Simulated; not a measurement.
## Amorphous Si, 512 atoms, melt quenched at 1 K/ps, density 0.99 of the crystal's

Prepared with modified Tersoff potential of Kumagai et al. (Si.tersoff.mod) run with LAMMPS: melt at 3000 K, cooled from 1900 to 500 K at 1 K/ps at fixed volume, minimised. Geometry as solved with PBE, support functions at accuracy medium on the grid of 420 eV (unnamed code).

The relaxation was stopped after a set number of steps, with force components up to 0.067 eV/Å left.

```xyz
512
Lattice="21.95 0.00 0.00 0.00 21.95 0.00 0.00 0.00 21.95" Properties=species:S:1:pos:R:3 pbc="T T T"
Si    17.28     7.27     7.33
Si    14.91    15.90     7.62
Si    16.92     9.72    19.32
Si     2.38     2.80    12.26
Si    19.43     6.00    15.38
Si    15.37     5.96     1.02
Si     0.80    18.96    21.25
Si    11.44    21.17     2.52
Si    17.25    13.75    15.77
Si     0.68     5.58     0.60
Si     9.79     2.05    18.29
Si     7.41    10.63     7.54
Si    17.84    20.99    17.22
Si    15.44     0.25     2.16
Si    15.55     1.32    14.67
Si    12.93     5.32     7.02
Si     7.49     8.61    16.90
Si    19.93     6.70    19.32
Si     9.16     8.36     3.01
Si     1.42     4.37     2.51
Si    10.58     9.11    18.68
Si     7.86     6.99     4.44
Si    15.10    14.89    13.37
Si     6.32     0.85     3.51
Si    14.33     6.33    20.80
Si     0.62    16.02     5.77
Si    20.72    18.41    17.52
Si    20.20     7.01    10.02
Si     3.36     3.07     2.19
Si    17.45    14.67    13.68
Si    16.05    16.49     2.40
Si     9.63    11.10    17.88
Si     8.19     7.40     8.72
Si     1.13    21.99     9.69
Si    12.92     9.68    12.79
Si     4.13    18.87     6.99
Si     9.12    13.94     7.69
Si    18.40     3.80     5.23
Si    17.27    16.15     7.46
Si     0.66    11.59    15.38
Si    17.97    18.38     6.77
Si    20.47     8.88     0.50
Si    15.79     3.74    15.30
Si    14.61    13.59     7.28
Si    20.25     9.97     7.71
Si    21.46     4.97    18.61
Si     7.94    17.60    15.18
Si     5.83     3.10    12.09
Si     5.96     6.25    18.80
Si    16.69    10.49    15.91
Si    14.22     5.31     8.93
Si    12.83    18.41    18.28
Si     8.64     3.82     2.15
Si    17.26     4.09    20.13
Si    13.22    17.66    20.48
Si     8.76    20.68     5.44
Si     2.96     5.12    12.60
Si     0.60    15.92    14.77
Si    14.89    18.53    12.83
Si     7.45    19.02    17.02
Si     6.25    10.12    20.17
Si     3.35     7.45    20.65
Si    10.64    12.91     0.98
Si    20.77    11.19     0.83
Si    11.90    15.29    10.02
Si     9.93    10.20     4.27
Si     5.65     4.04     4.90
Si    15.63    10.57     8.16
Si    17.03     3.13    11.66
Si     1.93     8.48    10.01
Si    16.59    13.69    18.95
Si     3.94     1.18     6.69
Si     6.05    15.59     6.61
Si    20.10     3.17     2.02
Si     5.01    15.55    19.41
Si     2.22     2.17     9.99
Si     9.67    17.73     4.04
Si    13.49    15.97    14.69
Si    15.56     1.72     7.87
Si     2.79    15.00    14.73
Si    13.24     8.36    16.43
Si     3.69    14.56     4.14
Si    20.69    17.91    11.14
Si    18.14     6.63    11.15
Si     8.50    18.42     5.98
Si    13.70    14.94    16.76
Si    14.80    18.72    17.02
Si    11.67    19.27    14.87
Si     2.93    18.60    10.56
Si    21.37    17.99     5.17
Si    12.27    10.00     4.12
Si    17.35     0.94    10.94
Si     5.89     5.37    15.28
Si     9.87     2.33    20.67
Si    21.77    16.35    17.03
Si     6.26    15.04    12.76
Si    14.60     5.18    13.88
Si    13.68    16.55     5.71
Si    18.46     8.21     1.61
Si    11.44     3.29    17.27
Si     1.03    12.04     0.83
Si    21.62    19.02     7.33
Si    16.77     5.04     6.43
Si    15.09    18.51     1.65
Si    21.95     2.76     3.43
Si    19.98    16.44     0.76
Si    19.21     1.09     1.41
Si    10.07     8.97    20.97
Si     2.13    10.72    21.04
Si    13.57    18.88     9.38
Si    20.84    19.31    19.77
Si    12.01     3.24    21.18
Si     4.22    13.73     9.52
Si     7.24    15.52    20.02
Si     6.74     0.34    14.74
Si     8.42     5.95    21.23
Si     9.39     3.08    10.34
Si    21.48     6.19    14.00
Si     3.38     3.99     4.34
Si    18.19    13.12     0.99
Si     5.29     5.18    13.03
Si    12.60     8.72     2.15
Si     2.47     4.77     7.54
Si     9.57     8.74    11.83
Si     5.14     4.10    19.42
Si    18.23    19.73     3.18
Si    12.26    15.89     2.38
Si    21.97     1.11    20.56
Si     1.37     1.30    17.15
Si    13.90     9.00     7.89
Si     4.35    11.59    20.53
Si     1.22    20.85    13.21
Si     1.05    12.41     7.93
Si     2.86     8.30    14.44
Si     4.23     1.56    12.84
Si    20.83     3.09    20.00
Si     3.75    15.19    12.46
Si     0.51    12.22    10.38
Si    11.62     2.86     9.64
Si     0.07    15.52    21.89
Si     4.64     1.37    15.10
Si     0.07    14.44    10.97
Si     7.33    11.65     9.66
Si    18.83     7.35    17.26
Si     2.72    21.40     2.08
Si    10.24     8.36     7.91
Si    19.59     7.65     7.82
Si     5.05    12.91     0.38
Si     4.66    21.41    11.89
Si    16.04    13.01     5.49
Si    21.20     4.82    10.30
Si     6.65    15.60    15.02
Si    17.14     0.45     6.58
Si    15.08     3.62     1.42
Si     2.30     6.24     4.14
Si    12.29    16.10    18.25
Si     3.62    17.61    12.58
Si     9.32    21.59     1.59
Si    10.20    12.40     3.28
Si     4.35    11.44     6.00
Si     2.01    16.90     9.24
Si     3.83    15.00     6.38
Si    14.07     3.19     4.56
Si     9.52     7.28    17.54
Si    17.73     4.54     9.98
Si     4.11    16.96    17.77
Si    12.45    13.05     6.43
Si     8.85    12.59    12.71
Si    11.22    11.39     9.70
Si     9.68     8.58    14.17
Si    19.36     1.25     9.63
Si     4.52    18.62     0.03
Si    10.16    21.82    17.25
Si     9.79     3.26     6.07
Si     6.75    19.41    21.52
Si     5.62     7.62     5.32
Si    15.33     7.35     8.83
Si     5.90     5.60     6.55
Si    14.72     3.64    12.14
Si    12.10     9.58     0.00
Si    12.11     5.49    20.48
Si    11.20    19.79    12.56
Si    12.88     2.69     1.33
Si    11.81     3.28     7.34
Si    11.61    18.67    -0.08
Si     5.55     7.25    16.70
Si     1.54    16.79    20.55
Si     7.90    21.35    16.63
Si    10.59    15.72     8.03
Si     6.00     1.84     5.62
Si    14.40    12.68    14.05
Si    12.85    12.99    10.40
Si    13.95     1.58    12.99
Si    12.91     9.35    18.52
Si    17.44    13.03    10.01
Si    15.86     7.24    14.07
Si     6.87    20.56     3.77
Si     6.54     0.37    18.33
Si     8.24     3.72    21.79
Si    17.17    17.61    20.15
Si     9.89     6.51    15.31
Si    13.92     0.07    11.21
Si     4.43    13.31    18.89
Si    18.93    11.17     9.39
Si     4.35     1.44     9.02
Si     7.21    11.32     3.20
Si     0.69     0.67     2.58
Si    17.42     9.44     9.14
Si     9.79    17.96     7.94
Si    21.37    21.37     4.14
Si     8.42    14.65    11.74
Si    15.78     2.25     3.28
Si    15.47    20.86    17.64
Si    20.85     4.14    16.51
Si     4.69     3.51    16.10
Si     7.57    18.69    13.16
Si    16.52     9.45     1.38
Si     4.47     4.52     0.82
Si    21.60     8.72    10.82
Si    19.40    14.79     2.33
Si     2.00    17.45     2.42
Si    18.94     4.86     3.13
Si     2.60    16.92     6.95
Si    21.55    19.73     1.22
Si    16.07    15.16    17.22
Si     8.91    12.49    21.44
Si    10.50     5.00     3.20
Si     4.47    21.22    18.21
Si     1.64    15.51     3.67
Si    15.54     8.41    16.09
Si    20.75    12.83    14.44
Si     8.16    17.63    20.61
Si    19.79    11.12    17.41
Si     7.44    13.77    16.33
Si    20.95    21.87    10.70
Si    18.31    15.23     9.40
Si     0.40     9.83     4.55
Si     6.35    17.59     9.88
Si    19.05     2.71    16.83
Si     6.63    11.75     5.60
Si    16.67    17.42    17.78
Si    18.84    14.22    19.63
Si    12.89    15.15    20.44
Si     5.16    11.80    10.63
Si     7.12    21.63    20.60
Si    11.33    15.11     0.38
Si    19.32     0.55    16.08
Si    12.26    12.89    19.71
Si    18.07     4.07    15.25
Si    10.90     7.04     2.07
Si    13.09     8.49     5.70
Si    12.70    12.07    12.59
Si     9.21    10.96    11.02
Si     2.84    20.06     4.05
Si     9.65     5.69     5.42
Si     6.84     7.40     0.44
Si     0.57    19.21     3.45
Si    16.45    14.99     0.58
Si    21.40     0.44    12.95
Si     7.17    14.04    -0.02
Si     5.72    12.53    12.85
Si     1.40    14.44     1.58
Si     0.11    18.84    12.71
Si     8.16     4.88    15.53
Si    17.99    16.08     3.73
Si    12.85    21.84     6.07
Si    11.40     6.97     6.43
Si     8.25     5.77    18.86
Si     0.49     7.85     1.22
Si    18.59    18.42    14.31
Si     5.98    17.32    12.18
Si    18.17     7.10    13.51
Si    14.54    13.36     3.74
Si     2.70    12.69    15.70
Si     5.61     7.87    20.47
Si    10.89    13.12    13.78
Si    11.12     3.28    14.86
Si     4.41    10.98    16.00
Si    21.39    21.93    17.04
Si    12.77    18.13     1.88
Si    15.61    10.01    21.23
Si     0.99    21.02     7.51
Si     5.04    11.47     2.30
Si     4.74    19.18     9.22
Si    15.76    12.92     1.80
Si    14.73     4.50    17.26
Si     3.60     0.05    20.29
Si    12.48    12.33     4.19
Si     1.91     6.11    14.43
Si    20.33     6.53     4.16
Si    15.84     2.65    21.36
Si     4.51     0.99     1.92
Si     2.46    20.78    11.24
Si    20.27     4.00     6.75
Si    -0.02     2.58     5.80
Si    11.36     5.50    18.18
Si    15.82    20.14     3.20
Si    20.58    14.50    17.95
Si     3.60     9.97    11.07
Si    20.71    15.24     9.11
Si    17.35    21.15    20.86
Si    10.51     6.76    21.71
Si    20.63    10.88    10.91
Si     3.78    16.47    21.19
Si    13.77     2.06    20.13
Si    18.77     8.27     3.94
Si    15.27    18.50    21.19
Si     2.40    13.92    17.88
Si     4.64     8.77    12.85
Si    11.96    21.62    15.67
Si     7.79    13.96     9.58
Si    19.14    21.92     3.45
Si    15.29    16.46    11.59
Si    13.34    21.82    20.92
Si    20.06    10.15     4.27
Si     8.16    10.28    21.61
Si    12.42    11.86    21.83
Si     4.20     7.51     3.39
Si    11.95     0.57    10.07
Si     2.22    19.98    15.20
Si     2.66     6.31    10.60
Si    11.79    15.27     6.08
Si    18.86     9.46    16.14
Si    11.78     8.15    11.39
Si     9.92    12.91    19.31
Si     2.80     3.93    19.58
Si     1.79    10.98     2.99
Si    20.71     4.31     0.04
Si    14.25    15.63     3.61
Si    10.26    17.22    15.40
Si    14.83     7.93     2.25
Si     5.09    15.56     2.56
Si     8.45    18.80     9.72
Si    11.58    19.06     3.64
Si    18.45    18.66    16.73
Si    18.73    19.22    20.95
Si    13.65    11.59    18.20
Si    19.14    11.24     6.11
Si    17.45    19.17    10.70
Si    18.69     2.57    19.09
Si     5.64     3.31     9.68
Si     6.13     8.71     8.38
Si    21.31     0.17     0.71
Si     8.48     1.55     2.80
Si     8.64    12.12    15.02
Si     0.37    13.08    18.69
Si     2.35     7.85    18.52
Si     1.47     4.47     9.57
Si    10.06    16.40    17.63
Si     3.02    20.92     6.28
Si    16.86     8.53     5.36
Si     0.13    11.03    17.61
Si    16.04    11.51    18.03
Si     2.40    14.95    10.51
Si    12.18     5.38    14.43
Si     5.53    21.38     9.72
Si    10.90    21.69     4.75
Si     7.56     9.38     1.71
Si     9.00     3.62    13.80
Si    19.59    11.41    12.95
Si     9.91    17.08     0.18
Si     4.39    17.76     2.22
Si     6.10     2.72    17.85
Si    11.38    21.51     7.97
Si     3.53    12.24     3.92
Si     7.92    21.23     9.56
Si    14.68     5.30     5.39
Si    14.15     0.50    16.49
Si    17.61    16.78    11.04
Si    19.12    10.48    19.55
Si     4.44     9.15     6.76
Si    19.06    16.42    12.94
Si     7.78    19.73     1.72
Si     8.75    14.21     3.75
Si     1.45     6.56     6.44
Si    19.30     9.20    13.83
Si     2.52     4.62    16.13
Si    21.35     0.36     6.31
Si     4.65     5.14     8.46
Si    20.56    19.72    14.20
Si    18.83     3.15    13.24
Si    13.80     8.65    20.60
Si    19.26     0.82    13.80
Si     0.82     3.08    15.69
Si    10.61    15.63     4.09
Si     7.87     9.87    14.98
Si     2.33     2.90     6.13
Si    19.81    13.50     5.73
Si     3.39    12.90    13.28
Si     1.19     9.89    13.84
Si    10.26     1.89     4.28
Si     7.25    10.60    18.08
Si    19.69     3.54     9.06
Si    20.69     8.80    20.13
Si    -0.05    19.89    16.10
Si    14.73    12.14    21.82
Si     0.38     2.58    13.39
Si     7.77     3.50     8.72
Si    19.43    13.19    16.38
Si     8.01     2.01     6.97
Si     1.75    17.87    14.06
Si     5.95     3.29    21.45
Si     8.72     0.91    11.22
Si    13.04     4.43    10.72
Si    19.51    12.36    20.99
Si    16.38     8.22    10.77
Si    15.74    19.90     9.08
Si    20.88     4.29    12.63
Si     1.99    11.35    12.09
Si    -0.15    13.31    20.99
Si     7.61    13.96     5.84
Si    15.80     5.62    19.04
Si    12.99     6.03    16.60
Si     3.68     8.71    16.65
Si    13.61     2.47    17.79
Si     5.07    19.02     4.04
Si     6.01    15.37     8.97
Si     1.77     5.51    18.16
Si     0.87     9.56    19.29
Si    11.78     9.54    14.90
Si    15.10    14.20    20.75
Si     9.11    18.34    18.59
Si    10.61    12.11     7.57
Si    15.58     0.21     9.65
Si     5.96     7.03    11.82
Si     9.52    18.34    11.77
Si     8.52    17.47     2.04
Si     9.56    10.23     6.64
Si    20.99     6.24     6.42
Si    10.90    19.88    18.52
Si    17.71     1.59     4.59
Si    16.09     3.99     8.40
Si    17.76     6.03     1.27
Si    18.83     5.49    21.19
Si     8.04     5.45     7.42
Si    17.64    12.64    12.42
Si    13.61     2.02     6.51
Si    16.80    10.85     6.08
Si    17.74    14.69     5.63
Si    11.98     9.17     9.28
Si    11.81     1.23    13.87
Si    19.38    18.76     1.22
Si    12.83    18.72     5.62
Si     2.02     1.66    19.47
Si    18.27    15.83    21.22
Si    16.18    11.17    13.67
Si    11.25    20.69    20.66
Si     9.43     4.97    11.84
Si     7.40    15.29     2.06
Si    14.89     7.49     4.55
Si     5.37     0.99    21.62
Si     4.52    16.49    15.53
Si    14.55    20.23     5.34
Si     3.33    12.98     7.49
Si     9.41     0.11    21.28
Si    10.71     0.11    12.06
Si     8.98    21.88     7.50
Si    11.82    19.20     7.75
Si    13.20    12.70    16.18
Si    21.69    17.36     9.10
Si    21.42     8.42    13.16
Si     2.73     5.31    21.42
Si    19.51    19.76     7.96
Si    11.26    15.55    13.96
Si     4.50    18.96    15.12
Si    13.89    16.57     9.68
Si     5.76    10.46    14.07
Si    17.32    11.38     2.58
Si     8.21     3.71    17.62
Si     5.50     6.22     1.92
Si    19.01    18.04     4.67
Si    21.06    14.91    13.18
Si    20.96    13.59     3.64
Si    21.56    14.22     7.15
Si     5.12    19.08    17.44
Si     6.99     5.09     3.28
Si    15.11    12.57     9.32
Si    15.20    20.60    20.06
Si    11.67     5.84    12.07
Si    11.04    11.65    15.84
Si    19.68    11.84     2.78
Si    16.63     7.62    18.05
Si     4.83     7.06     9.80
Si    17.16     0.02    13.17
Si     3.59     9.55     2.27
Si     2.17     8.55     7.57
Si    15.28     9.13    12.71
Si     5.86    12.32    17.29
Si     6.09    17.89     5.91
Si     2.48     8.80     0.36
Si    16.36    20.12     6.81
Si    16.96    19.60    12.98
Si    13.34    19.77    11.56
Si    19.67    19.84    10.30
Si     7.61     1.84    13.05
Si    19.29     0.13     7.53
Si     0.58    10.24     6.95
Si     3.16    21.95    16.36
Si    13.82    18.27    14.90
Si    10.37    16.05    11.80
Si     5.91    20.34    13.64
Si    13.24     0.32     1.31
Si    18.54     0.21    19.19
Si    17.01     0.84     0.48
Si    11.99     3.21     3.40
Si     3.68    14.76     0.85
Si    20.78    21.58    19.24
Si     1.87    16.27    18.22
Si     2.77    20.30    21.81
Si     0.39     7.62     3.54
Si     8.22     6.96    11.10
Si     8.63    14.62    18.24
```
